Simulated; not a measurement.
Take TlBiS₂ (space group R-3m, No. 166) as the base.

```
CELL_PARAMETERS angstrom
      2.07859     1.20008     7.44473
     -2.07859     1.20008     7.44473
      0.00000    -2.40015     7.44473
ATOMIC_POSITIONS crystal
  Tl 0.50000 0.50000 0.50000
  Bi 0.00000 0.00000 0.00000
  S  0.26316 0.26316 0.26316
  S  0.73684 0.73684 0.73684
```

Cartesian axes are those of the cell as printed.

Method: DFT with PBE, PAW potentials and a 420 eV plane-wave cutoff, scalar-relativistic without spin-orbit coupling.

Strains are applied to the cell and any free atomic positions relax; under biaxial strain the out-of-plane vector relaxes too.

One change was made to it. Results:

The hole mass changes from 0.25 mₑ along c, 0.23 mₑ across (at Γ) to 0.27 mₑ out of plane, 0.22 mₑ in plane (at Γ); the energy goes up by 1.8 meV/atom; the valence-band top at Γ (three highest levels, from the VBM) goes from 0.00, -1.44, -1.44 eV to 0.00, -1.41, -1.41 eV; the volume per atom rises by 0.34 Å³, from 27.86 Å³ to 28.20 Å³.

**Question.** Which change produced these results?
A. biaxial strain +0.60 %, plane normal [001], relaxed out of plane
B. biaxial strain +1.80 %, plane normal [001], relaxed out of plane
C. biaxial strain +1.20 %, plane normal [001], relaxed out of plane
D. biaxial strain +3.00 %, plane normal [001], relaxed out of plane

**Answer.** C, biaxial strain +1.20 %, plane normal [001], relaxed out of plane. For comparison, the energy relative to the base in the other runs: biaxial strain +1.80 %, plane normal [001], relaxed out of plane gives +4.0 meV/atom; biaxial strain +0.60 %, plane normal [001], relaxed out of plane gives +0.5 meV/atom; biaxial strain +3.00 %, plane normal [001], relaxed out of plane gives +11 meV/atom.

With Bi and Tl present, leaving out spin-orbit coupling can change the band edges. The levels and masses belong to the bands next to the band gap. Effective masses come from finite differences of ±0.01 Å⁻¹. Stability against distortions was not tested.
